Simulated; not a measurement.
Consider a (0001) superlattice of 10 layers of ZnO and 4 of CdO (both in the wurtzite type), in-plane lattice that of ZnO; the cell holds Zn10O14Cd4 (CdO held in this type, which need not be the stable form).

Level of theory: PBE (plane waves to 420 eV, PAW). No spin–orbit coupling; PBE gaps are too small against experiment. Its k-point mesh 12×12×1, Fermi–Dirac width 0.01 eV.

Predict its period and gap.


- period: 39.50 Å
- in-plane lattice vector: 3.279 Å
- strain of bulk CdO held on this lattice, in plane and along the normal: -10.64 %, then +11.66 %
- PBE gap of the superlattice over the mesh and listed points off it: none (the bands overlap by about 0.03 eV)
- slope of an electron's mean potential energy along [0001] (the way from Zn to O along the axial bond) in ZnO: +4.3 MV/cm × e
- the same slope in CdO: -9.8 MV/cm × e
